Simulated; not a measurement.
## LaN (model structure, from the zincblende type, F-43m, No. 216)

Computed with HSE06 form with 35 % exact exchange (plane waves, PAW).

Settings: plane-wave cutoff 460 eV, 8×8×8 k mesh, Fermi–Dirac smearing 0.01 eV, scalar-relativistic PAW data made under PBE.

Cell (relaxed with PBEsol):

```cif
data_La4N4
_chemical_formula_sum 'N4 La4'
_space_group_name_H-M_alt 'F-43m'
_space_group_IT_number 216
_space_group_name_Hall 'F -4 2 3'
_cell_length_a 5.54645
_cell_length_b 5.54645
_cell_length_c 5.54645
_cell_angle_alpha 90.000
_cell_angle_beta 90.000
_cell_angle_gamma 90.000
loop_
_atom_site_label
_atom_site_type_symbol
_atom_site_symmetry_multiplicity
_atom_site_Wyckoff_symbol
_atom_site_fract_x
_atom_site_fract_y
_atom_site_fract_z
_atom_site_occupancy
N1 N 4 c 0.25000 0.25000 0.25000 1
La1 La 4 a 0.00000 0.00000 0.00000 1
```
(The calculation used a cell of 2 atoms; values per cell refer to that cell.)

```json
{
  "band_gap": "2.61 eV (on the SCF k mesh)",
  "smallest_direct_gap_on_the_k_points_sampled": "3.66 eV",
  "direct gap at Γ": "5.01 eV"
}
```

Note: the cell keeps the symmetry of its start, so it can be a saddle point; cell and atoms aren't relaxed at this level (pressure 2.0 GPa).

Spin–orbit coupling is not included.

Static lattice: no zero-point or thermal effects.

The result took about 3 core-minutes (a rough figure).

A model structure was made by putting elements into a prototype or built by hand; it is no filed structure, need not be a known phase, and can be a saddle point held by its symmetry.
